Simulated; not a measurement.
Band offset of GaAs/InP (110) on GaAs by the potential line-up, from a (110) superlattice of 5 layers of GaAs and 13 of InP (both in the zinc blende type), in-plane lattice that of GaAs; the cell holds Ga5As5In13P13; the substrate's cell, relaxed on its own mesh, departs from cubic by 0.1 %. Offsets are the edge of InP less that of GaAs.

Methods: PBE (plane waves to 420 eV, PAW); HSE06 (plane waves to 420 eV, PAW). Geometries and values that name no level are of the first. Scalar-relativistic, without spin–orbit coupling; PBE gaps are too small against experiment. Its k-point mesh 8×6×1, Fermi–Dirac width 0.01 eV. HSE06 ran on meshes of its own (5×4×5); its edges and gaps are taken over the mesh and over extra points off it, mostly where PBE has its edges.

```json
[
 {"quantity (eV)": "valence edge over the bulk's mean potential (HSE06)", "GaAs": "1.198", "InP": "3.377"},
 {"quantity (eV)": "conduction edge over the same (HSE06)", "GaAs": "2.193", "InP": "4.599"}
]
```

In the superlattice the mean electrostatic potential energy in InP lies -2.247 eV against that in GaAs (PBE).

Task: Work out the offsets.

Result: Valence: 3.377 − (1.198) + (-2.247) = -0.068 eV. Conduction: 4.599 − (2.193) + (-2.247) = +0.159 eV.
